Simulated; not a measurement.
Consider the energy of the reaction as written. Reaction: 6 C (graphite) + Li (bcc) → cell A. The sign is products less reactants.

Cell A: a layer of C (graphite, P6₃/mmc), 7 atoms, hexagonal cell of 4.27 Å (15.8 Å²), symmetry P6mm, 1.8 Å thick under 16 Å of vacuum, in-plane vectors held at the crystal's; planes from bottom to top: C6 | Li; added, foreign or displaced atoms, above the top plane: Li bound to 6 C at 2.33 Å; spin state with PBE: no moments, k-point mesh 8×8×1.
```
CELL_PARAMETERS angstrom
      4.26944     0.00000     0.00000
     -2.13472     3.69744     0.00000
      0.00000     0.00000    17.55829
ATOMIC_POSITIONS crystal
  C  0.33332 0.33332 0.45334
  C  0.33332 0.00000 0.45334
  C  0.66668 0.00000 0.45334
  C  0.66668 0.66668 0.45334
  C  0.00000 0.66668 0.45334
  C  0.00000 0.33332 0.45334
  Li 0.00000 0.00000 0.55811
```

Reference: C (graphite, P6₃/mmc), 12 atoms in the cell, a perfect crystal on lattice vectors that match the other cells', k-point mesh 8×8×4 on the run's own vectors.

Reference: Li (bcc, Im-3m), 1 atom in the cell, k-point mesh 24×24×24 on the run's own vectors. Conventional cell: a = 3.3220 Å, b = 3.3220 Å, c = 3.3220 Å, α = 90.00°, β = 90.00°, γ = 90.00°.

All numbers come from an electronic-structure code, plane waves with PAW, its PAW set soft_1, cutoff 420 eV, 500 eV for r2SCAN. The structures are at rest with PBE+D3(BJ), within the held lattices; other levels are single points on them. Neutral cells; Fermi-Dirac smearing of at most 0.10 eV in the solids, energies taken to zero width. The lattices are those relaxed with PBE+D3(BJ), so at other levels the solids can be strained, which adds to the spread. A dispersion term (D3(BJ), or D4 for r2SCAN) was computed beside these levels and is taken off wherever the name lacks it. No zero-point or thermal terms. Cells are local rest points, mostly with their start's symmetry. No correction for cell size. Cell A has symmetry P6mm and got no random move, so less symmetric positions, which may lie lower, weren't tried.

Task: Predict the value from r2SCAN.

Result: 0.61 eV, for 6 C (graphite) + Li (bcc) → cell A.

Task: How does the value move with the functional?

Result: 
```csv
Functional,value (eV),less r2SCAN
PBE,0.53,-0.08
PBE+D3(BJ),1.06,0.45
r2SCAN+D4,0.87,0.26
```

The levels span 0.53 eV, from PBE (0.53) to PBE+D3(BJ) (1.06).
